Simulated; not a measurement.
Consider PbTe in the rock salt structure (space group Fm-3m, No. 225; a = 6.534 Å).

The values are results of r2SCAN/PAW, scalar-relativistic without spin-orbit coupling, not measurements.

Strains are applied to the cell and any free atomic positions relax.

One change was made to it. Results:

```tsv
quantity	base	after
valley order (the lowest conduction-band minima on the path, energy above the VBM, named in the base's zone)	L along ⟨111⟩ 1.09 eV; a point along ⟨110⟩, about 0.5 Å⁻¹ from Γ 1.61 eV; a point along ⟨100⟩, about 0.3 Å⁻¹ from Γ 2.01 eV	L along ⟨111⟩ 1.02 eV; a point along ⟨110⟩, about 0.5 Å⁻¹ from Γ 1.56 eV; a point along ⟨100⟩, about 0.3 Å⁻¹ from Γ 1.97 eV
pressure	0.00 GPa	1.36 GPa
```

### Question
What was done to the base?
A) isotropic strain −1.00 %
B) isotropic strain −0.50 %
C) isotropic strain −3.00 %
D) isotropic strain −1.50 %

### Answer
A, isotropic strain −1.00 %. For comparison, the valley order in the other runs: isotropic strain −1.50 % gives L along ⟨111⟩ 0.99 eV; a point along ⟨110⟩, about 0.5 Å⁻¹ from Γ 1.54 eV; a point along ⟨100⟩, about 0.3 Å⁻¹ from Γ 1.94 eV; isotropic strain −3.00 % gives L along ⟨111⟩ 0.87 eV; a point along ⟨110⟩, about 0.5 Å⁻¹ from Γ 1.48 eV; a point along ⟨100⟩, about 0.4 Å⁻¹ from Γ 1.93 eV; isotropic strain −0.50 % gives L along ⟨111⟩ 1.06 eV; a point along ⟨110⟩, about 0.5 Å⁻¹ from Γ 1.59 eV; a point along ⟨100⟩, about 0.3 Å⁻¹ from Γ 1.99 eV.

With Pb and Te present, leaving out spin-orbit coupling can change the band edges. No phonon test of stability was made.
